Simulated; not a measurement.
Step by step: energy of one form of Li2MgH4 over another

We look at the energy of one form of Li2MgH4 over another. The value is E(A) − E(B), in meV per atom.

A: Li2MgH4 (Imma), 14 atoms in the cell; this is a structure built by hand that this text hasn't matched to a measured one.
```
Li2MgH4
1.0
   -2.95134    -2.86603     4.07399
   -2.95134     2.86603     4.07399
   -5.90267     0.00000     0.00000
Mg Li H
2 4 8
Direct
  0.50000   0.00000   0.50000
  0.50000   0.00000   0.00000
  0.50000   0.50000   0.00000
  0.00000   0.00000   0.00000
  0.13446   0.63446   0.61554
  0.86554   0.36554   0.38446
  0.73629   0.23629   0.78213
  0.73629   0.23629   0.24529
  0.73442   0.77506   0.24526
  0.27506   0.23442   0.24526
  0.26371   0.76371   0.21787
  0.26371   0.76371   0.75471
  0.26558   0.22494   0.75474
  0.72494   0.76558   0.75474
```

B: Li2MgH4 (spinel, Fd-3m), 14 atoms in the cell; this is a structure built by hand that this text hasn't matched to a measured one.
```
Li2MgH4
1.0
    0.00000     4.05695     4.05695
    4.05695     0.00000     4.05695
    4.05695     4.05695     0.00000
Li Mg H
4 2 8
Direct
  0.62500   0.62500   0.12500
  0.12500   0.62500   0.62500
  0.62500   0.12500   0.62500
  0.62500   0.62500   0.62500
  0.00000   0.00000   0.00000
  0.25000   0.25000   0.25000
  0.38243   0.38243   0.85271
  0.85271   0.38243   0.38243
  0.38243   0.85271   0.38243
  0.38243   0.38243   0.38243
  0.86757   0.86757   0.39729
  0.39729   0.86757   0.86757
  0.86757   0.39729   0.86757
  0.86757   0.86757   0.86757
```

Setting: static, neutral cells (PAW) whose structures rest at the PBE level. The program runs with its default PAW set. Other levels take these structures. The lattices are those relaxed with PBE, so at other levels the solids can be strained, which adds to the spread. A dispersion term (D3(BJ), or D4 for r2SCAN) was computed beside these levels and is taken off wherever the name lacks it.

Total energies of the cells in eV, at zero smearing width. They compare only within one column; the weights balance every element.

```csv
cell,atoms,weight,PBE,LDA
A: Li2MgH4 (Imma),14,+1,-4797.56395,-4739.37931
B: Li2MgH4 (spinel),14,−1,-4797.34281,-4739.20070
```

PBE: (-4797.56395) − (-4797.34281) = -0.221 eV; dividing by 14 atoms gives -16 meV/atom.

LDA: (-4739.37931) − (-4739.20070) = -0.179 eV; dividing by 14 atoms gives -13 meV/atom.

What follows from the PBE value: Against the thermal energy at 300 K, k_BT = 25.9 meV, the difference of 15.8 meV per atom is 0.61 k_BT. To turn the order at 1000 K, where k_BT = 86.2 meV, the higher one would need 0.18 k_B per atom more entropy.
